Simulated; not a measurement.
Antifluorite Na2S, treated with r²SCAN (PAW).

Run with plane-wave cutoff 500 eV, 8×8×8 k mesh, gaussian smearing 0.02 eV, scalar-relativistic PAW data made under PBE.

Cell (relaxed at this level):

```
CELL_PARAMETERS angstrom
      0.00000     3.25561     3.25561
      3.25561     0.00000     3.25561
      3.25561     3.25561     0.00000
ATOMIC_POSITIONS crystal
  Na 0.25000 0.25000 0.25000
  Na 0.75000 0.75000 0.75000
  S  0.00000 0.00000 0.00000
```

Problem. Predict the band gap.

Solution. 
* **band gap**: 3.09 eV (on the SCF k mesh)

Computed values are for the static lattice.

The result took very roughly 12 core-seconds.
